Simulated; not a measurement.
## Brucite Mg(OH)2 (model structure)

All values below come from PBE-D4 (plane waves, PAW).

Cell: relaxed at this level.

| Property | Result |
|---|---|
| interlayer binding energy | 26.0 meV/Å² |
| layer repeat distance | 4.673 Å |
| gap between the layers | 0.656 Å |

Note: a distance lies near a switch of the dispersion term, which can move the cell.

Computed values are for the static lattice.

A model structure was made by putting elements into a prototype or built by hand; here it ended with the formula and space group of a phase in our tables.
